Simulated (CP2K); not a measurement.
# A self-consistent single point of CsCaBr3 (Pm-3m, 5 atoms in the cell) with CP2K

Level of theory: CP2K 2026.2 with PBEsol, GPW, DZVP-MOLOPT-SR-GTH basis, GTH-PBE potentials (GTH_POTENTIALS).

This input was run:

```
&GLOBAL
  PROJECT bulk
  RUN_TYPE ENERGY_FORCE
  PRINT_LEVEL MEDIUM
&END GLOBAL
&FORCE_EVAL
  METHOD Quickstep
  STRESS_TENSOR ANALYTICAL
  &DFT
    BASIS_SET_FILE_NAME BASIS_MOLOPT
    POTENTIAL_FILE_NAME GTH_POTENTIALS
    &QS
      METHOD GPW
      EPS_DEFAULT 1E-10
    &END QS
    &MGRID
      CUTOFF 500
      REL_CUTOFF 50
      NGRIDS 5
    &END MGRID
    &SCF
      SCF_GUESS ATOMIC
      EPS_SCF 1E-6
      MAX_SCF 100
      ADDED_MOS 8
      &DIAGONALIZATION
        ALGORITHM STANDARD
      &END DIAGONALIZATION
      &MIXING
        METHOD BROYDEN_MIXING
        ALPHA 0.2
        NBUFFER 12
        BETA 1.5
      &END MIXING
    &END SCF
    &KPOINTS
      SCHEME MONKHORST-PACK 3 3 3
    &END KPOINTS
    &XC
      &XC_FUNCTIONAL
        &PBE
          PARAMETRIZATION PBESOL
        &END PBE
      &END XC_FUNCTIONAL
    &END XC
    &PRINT
      &MO
        EIGENVALUES T
        OCCUPATION_NUMBERS T
        NDIGITS 8
        FILENAME mo
        &EACH
          QS_SCF 0
        &END EACH
        ADD_LAST NUMERIC
      &END MO
      &MULLIKEN ON
      &END MULLIKEN
    &END PRINT
  &END DFT
  &SUBSYS
    &CELL
      ABC 5.58365000 5.58365000 5.58365000
      ALPHA_BETA_GAMMA 90.00000000 90.00000000 90.00000000
      PERIODIC XYZ
    &END CELL
    &COORD
      Cs       0.00000000     0.00000000     0.00000000
      Ca       2.79182500     2.79182500     2.79182500
      Br       2.79182500     0.00000000     2.79182500
      Br       0.00000000     2.79182500     2.79182500
      Br       2.79182500     2.79182500     0.00000000
    &END COORD
    &KIND Cs
      BASIS_SET DZVP-MOLOPT-SR-GTH-q9
      POTENTIAL GTH-PBE-q9
    &END KIND
    &KIND Ca
      BASIS_SET DZVP-MOLOPT-SR-GTH-q10
      POTENTIAL GTH-PBE-q10
    &END KIND
    &KIND Br
      BASIS_SET DZVP-MOLOPT-SR-GTH-q7
      POTENTIAL GTH-PBE-q7
    &END KIND
  &END SUBSYS
  &PRINT
    &FORCES ON
    &END FORCES
    &STRESS_TENSOR ON
    &END STRESS_TENSOR
  &END PRINT
&END FORCE_EVAL
```

Output (repeated stretches shortened):

```
 GLOBAL| Method name                                                        CP2K
 GLOBAL| Project name                                                       bulk
 GLOBAL| Run type                                                   ENERGY_FORCE

 CELL| Volume [angstrom^3]:                                           174.082279
 CELL| Vector a [angstrom]:       5.584     0.000     0.000   |a| =     5.583650
 CELL| Vector b [angstrom]:       0.000     5.584     0.000   |b| =     5.583650
 CELL| Vector c [angstrom]:       0.000     0.000     5.584   |c| =     5.583650
 CELL| Angle (b,c), alpha [degree]:                                    90.000000
 CELL| Angle (a,c), beta  [degree]:                                    90.000000
 CELL| Angle (a,b), gamma [degree]:                                    90.000000
 CELL| Numerically orthorhombic:                                             YES
 CELL| Periodicity                                                           XYZ

 DFT| Spin restricted Kohn-Sham (RKS) calculation                            RKS
 DFT| Multiplicity                                                             1
 DFT| Number of spin states                                                    1
 DFT| Charge                                                                   0
 DFT| XC density smoothing                                                  NONE
 DFT| XC derivatives                                                          PW

 QS| Method:                                                                 GPW
 QS| Density plane wave grid type                        NON-SPHERICAL FULLSPACE
 QS| Number of grid levels:                                                    5
 QS| Density cutoff [a.u.]:                                                250.0
 QS| Multi grid cutoff [a.u.]: 1) grid level                               250.0
   [... lines left out ...]
 BRILLOUIN| Wavefunction type                                            COMPLEX
 BRILLOUIN| List of Kpoints [2 Pi/Bohr]                                       14
 BRILLOUIN| Number           Weight            X              Y              Z
 BRILLOUIN|     1           0.07407       -0.33333       -0.33333       -0.33333
 BRILLOUIN|     2           0.07407       -0.33333       -0.33333        0.00000
 BRILLOUIN|     3           0.07407       -0.33333       -0.33333        0.33333
   [... 11 lines left out ...]
 *******************************************************************************

 Extrapolation method: initial_guess

 Re-scaling the density matrix to get the right number of electrons
                  # Electrons              Trace(P)               Scaling factor
                           40                40.000                        1.000

 Number of electrons:                                                         40
 Number of occupied orbitals:                                                 20
 Number of molecular orbitals:                                                28

 Number of orbital functions:                                                 67
 Number of independent orbital functions:                                     67
 SCF WAVEFUNCTION OPTIMIZATION

  Step     Update method      Time    Convergence         Total energy    Change
     1 NoMix/Diag. 0.20E+00      -     2.02494574       -97.4416967896 -9.74E+01
     2 Broy./Diag. 0.20E+00      -     0.00677636       -96.6815982448  7.60E-01
     3 Broy./Diag. 0.20E+00      -     0.05193961       -96.9525123215 -2.71E-01
     4 Broy./Diag. 0.20E+00      -     0.00794915       -97.2508468876 -2.98E-01
     5 Broy./Diag. 0.20E+00      -     0.01839796       -97.2845674614 -3.37E-02
     6 Broy./Diag. 0.20E+00      -     0.00703708       -97.2585510374  2.60E-02
     7 Broy./Diag. 0.20E+00      -     0.01444006       -97.2165680818  4.20E-02
   [... 8 lines left out ...]
    16 Broy./Diag. 0.20E+00      -     0.00001365       -97.2305330839 -1.05E-04
    17 Broy./Diag. 0.20E+00      -     0.00001217       -97.2306052131 -7.21E-05
    18 Broy./Diag. 0.20E+00      -     0.00000110       -97.2306143315 -9.12E-06
    19 Broy./Diag. 0.20E+00      -     0.00000162       -97.2306045904  9.74E-06
    20 Broy./Diag. 0.20E+00      -     0.00000034       -97.2305989234  5.67E-06
  *** SCF run converged in    20 steps ***

  Electronic density on regular grids:        -40.0000000000        0.0000000000
  Core density on regular grids:               39.9999999949       -0.0000000051
  Total charge density on r-space grids:       -0.0000000051
  Total charge density g-space grids:          -0.0000000051

  Overlap energy of the core charge distribution:               0.00000000000001
  Self energy of the core charge distribution:               -197.58208543833990
  Core Hamiltonian energy:                                     43.82325373691251
  Hartree energy:                                              72.60340319588002
  Exchange-correlation energy:                                -16.07517041783855

  Total energy:                                               -97.23059892338593

                     Mulliken Population Analysis

 #  Atom  Element  Kind  Atomic population                           Net charge
       1     Cs       1          8.071641                              0.928359
       2     Ca       2          9.609199                              0.390801
       3     Br       3          7.439720                             -0.439720
       4     Br       3          7.439720                             -0.439720
       5     Br       3          7.439720                             -0.439720
 # Total charge                             40.000000                  0.000000

 ENERGY| Total FORCE_EVAL ( QS ) energy [hartree]            -97.230592393011591

 FORCES| Atomic forces [hartree/bohr]
 FORCES|   Atom     x               y               z               |f|
 FORCES|      1  5.79077565E-12  5.79241301E-12  5.79129895E-12   1.00311652E-11
 FORCES|      2 -2.69226060E-12 -2.69149599E-12 -2.69574763E-12   4.66470504E-12
 FORCES|      3 -2.60435731E-13  3.30996947E-11 -2.64607573E-13   3.31017769E-11
 FORCES|      4  3.30991729E-11 -2.60368888E-13 -2.61067688E-13   3.31012265E-11
 FORCES|      5 -2.60031365E-13 -2.60401158E-13  3.31006848E-11   3.31027304E-11
 FORCES| Sum     3.56772209E-11  3.56798416E-11  3.56705608E-11
 FORCES| Total atomic force                                       6.17924275E-11

 STRESS| Analytical stress tensor [bar]
 STRESS|                        x                   y                   z
 STRESS|      x        1.14535426799E+04   1.94103923652E-06   1.94103824007E-06
 STRESS|      y        1.94103923652E-06   1.14535258774E+04   1.94106766293E-06
 STRESS|      z        1.94103824007E-06   1.94106766293E-06   1.14535465535E+04
 STRESS| 1/3 Trace                                             1.14535383703E+04
```

The run converged in 20 iterations.

The starting cell comes from a database of computed structures (which also holds hypothetical and non-ambient phases and stackings), without a prior relaxation at this level. Its lattice was rescaled by a random factor within 2.5 % of one. Values carry the incompleteness of an atom-centred basis. The potentials were made for another functional than the one used.
